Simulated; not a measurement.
## A computed series for HfS2: response to strain

Start from HfS2 in the CdI2 type structure (space group P-3m1, No. 164; a = 3.606 Å, c = 5.768 Å; layered, stacked along the Cartesian z axis). Axes: x lies along a and z along c of the hexagonal cell.

Strains are applied to the cell and any free atomic positions relax; under biaxial strain the out-of-plane vector relaxes too; under stress the whole cell relaxes.

The values are results of PBE-D3(BJ), spin-orbit coupling left out, not measurements.

Notes on the quantities. pressure: mean of the normal stresses, compression positive.

```csv
variant,pressure,band gap,volume per atom
base,0.00 GPa,0.85 eV,21.65 Å³
"biaxial strain −4.02 %, plane normal [001], relaxed out of plane",5.24 GPa,0.37 eV,20.19 Å³
"biaxial strain −0.18 %, plane normal [001], relaxed out of plane",0.20 GPa,0.84 eV,21.58 Å³
"biaxial strain +1.22 %, plane normal [001], relaxed out of plane",-1.30 GPa,0.92 eV,22.07 Å³
isotropic strain +1.16 %,-1.48 GPa,1.00 eV,22.41 Å³
uniaxial strain ε_xx = +2.49 %,-1.39 GPa,0.92 eV,22.19 Å³
uniaxial strain ε_yy = +0.24 %,-0.14 GPa,0.86 eV,21.70 Å³
uniaxial strain ε_zz = −3.08 %,?,?,20.98 Å³
"uniaxial stress, 0.5 GPa compression along z",–,0.79 eV,21.43 Å³
```

### Question
Some entries are withheld; estimate them.

### Answer

- uniaxial strain ε_zz = −3.08 %, pressure: 0.81 GPa
- uniaxial strain ε_zz = −3.08 %, band gap: 0.67 eV

Spin-orbit coupling, missing from the scalar runs, can matter with Hf. Beyond what the load breaks, stability against distortions was not tested.
